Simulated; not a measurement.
The (10-10) surface of 4H silicon carbide in its 1x1 cell (cut with top plane C + Si, bottom plane C + Si), relaxed from an ideal cut (the real face may reconstruct), outermost plane spacing 0.89 Å in the ideal cut

These are HSE06, at the PBE geometry (plane waves to 420 eV, PAW) values and carry that method's errors.

Model: 40-atom slab, C20Si20, 12.5 Å thick at the start, 5x2x1 mesh, Fermi-Dirac 0.025 eV, dipole correction, single point; on the structure that PBE left under its start's symmetry; no spin, no spin-orbit, no U.

The surface energy (mean of both faces) is 3.23 J/m². The ionisation potential (bulk valence edge below the top vacuum level) is 6.19 eV and the electron affinity (the ionisation potential less the bulk band gap) is 3.06 eV. The cost is very roughly 40 core-minutes.
